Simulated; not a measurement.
# ZrS2: energy against strain

ZrS2 (1T layered, P-3m1, 20.475 Å³/atom at rest, c along z) under a strain ε along a direction in the basal plane (axis x), the other axes held. PBEsol-D3(BJ) in a plane-wave DFT program (PAW, default set), 420 eV, 11×11×6 Γ-centred mesh, Fermi-Dirac smearing 0.05 eV; ions are relaxed within the symmetry of each cell.

Here s stands for strain and y for E less E0.

| strain (%) | E less E0 (meV/atom) |
|---|---|
| -3.00 | ? |
| -1.50 | 2.17 |
| -1.00 | 0.96 |
| -0.50 | 0.24 |
| 0.00 | 0.00 |
| 0.50 | 0.22 |
| 1.00 | 0.90 |
| 1.50 | 2.02 |

Fit y of the 7 rows that show it with a parabola. Least squares gives y = -0.002 - 0.0421·s + 0.9319·s². Residuals (row less fit): 0.012, -0.012, -0.012, 0.002, 0.010, 0.012, -0.012; standard error 0.014 (degrees of freedom: 4). Twice the quadratic coefficient over the volume, 2 × 0.9319 meV × 10⁴ × 0.1602 / 20.475 Å³, is the elastic constant C11 = 146 ± 1.0 GPa.

Predict the withheld y at s = -3.00 from the fit, and compare with the calculation.

y = -0.002 - 0.0421 × (-3.0) + 0.9319 × (-3.0)² = 8.511 meV/atom. The calculation gives 8.88 meV/atom, 0.369 meV/atom above the prediction (4.2 % of the range of y in the table). The row lies outside the fitted rows, so this is an extrapolation. From the scatter of the fitted rows alone, a prediction at this place has a standard error of 0.055 meV/atom, so the miss is 6.7 times that.

One order more, fitted to all 13 runs of the series, follows each within 0.01, so the miss is the next term of a smooth law. This level leaves no gap over 0.05 eV at strain -3.00, where the mesh may be coarse. Rows are the converged runs of the series near zero and its far end; series whose fitted rows scatter by over a few per cent of the range, as at a crossing or softening among them, aren't shown in this form. Most that stay on the fit to the last digits aren't either.
